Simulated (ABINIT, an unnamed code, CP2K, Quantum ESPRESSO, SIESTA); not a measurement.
Code comparison for C (P6_3/mmc, 4 atoms in the cell)

Self-consistent single point.

```
C
1.0
    1.23000    -2.13042     0.00000
    1.23000     2.13042     0.00000
    0.00000     0.00000     6.71000
C
4
Direct
  0.00000   0.00000   0.25000
  0.00000   0.00000   0.75000
  0.33333   0.66667   0.25000
  0.66667   0.33333   0.75000
```

Shared settings, as the unnamed code writes them: kpoints.mp_grid.grid = 15 15 5; scf.occupations.method = gaussian; scf.occupations.width = 0.136 eV. Potentials and cutoffs stand in the table.

| code | model | pressure (GPa) | cutoff |
|---|---|---|---|
| SIESTA | GGA PBEsol, numerical atomic orbitals DZP, PseudoDojo PBEsol standard norm-conserving potentials (rewritten from UPF to PSML) | 9.92 | grid 300 Ry |
| ABINIT | PBEsol, PAW (JTH v2.0 PBE PAW, files made for PBE) | 0.00 | 42 Ry |
| unnamed code | PBEsol, default PAW files made with PBE | -0.57 | default |
| Quantum ESPRESSO | PBEsol, PSlibrary PAW (PBE) pseudopotentials | 0.37 | 45 Ry |
| CP2K | PBEsol, GPW, DZVP-MOLOPT-SR-GTH basis, GTH-PBE potentials (GTH_POTENTIALS) | 2.61 | grid 400 Ry |

The spread over the programs that give each value: pressure within 10.49 GPa.

SIESTA and CP2K use small atom-centred bases, whose incompleteness enters pressures, forces and empty levels differently from a plane-wave cutoff. The unnamed code's pressure is given at a fixed set of plane waves, as the other plane-wave codes print theirs; with its correction for the finite basis it is -0.02 GPa (the shift of 0.55 GPa shows how far the cutoff is from converged). In the pressure, SIESTA (by 9.92) and CP2K (by 2.62) lie more than 1 GPa from the median of the plane-wave programs.

The starting cell has typed, rounded lattice constants, without a prior relaxation at this level.

Left out of this page: GPAW and FLEUR (not drawn, or without a comparable value).

Keys are those of the unnamed code.
